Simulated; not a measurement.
Base system: MoP (space group P-6m2, No. 187; a = 3.241 Å, c = 3.195 Å). Axes: x lies along a and z along c of the hexagonal cell.

Calculations: DFT with PBE, PAW potentials and a 420 eV plane-wave cutoff, no SOC.

Base values:

| Item | Result |
|---|---|
| Pressure | 0.0 GPa |
| Shortest interatomic distance | 246.0 pm |

The change: the cell is compressed by 0.93 % along x with no lateral relaxation, atoms relaxed at fixed cell.

What happens to the energy relative to the base, pressure and shortest interatomic distance?

The energy increases by 1.4 meV/atom; the pressure (mean of the normal stresses, compression positive) goes from zero to 1.9 GPa; the shortest interatomic distance shrinks by 0.8 pm (246.0 pm → 245.2 pm).

Without a gap, meshes like the base's 16×16×15 leave anisotropic stresses uncertain by several tenths of a GPa, and small strain energies with them. The cells carry an imposed strain or load. No phonon test of stability was made. All final runs are without spin polarisation. An odd electron count without spin: MoP.
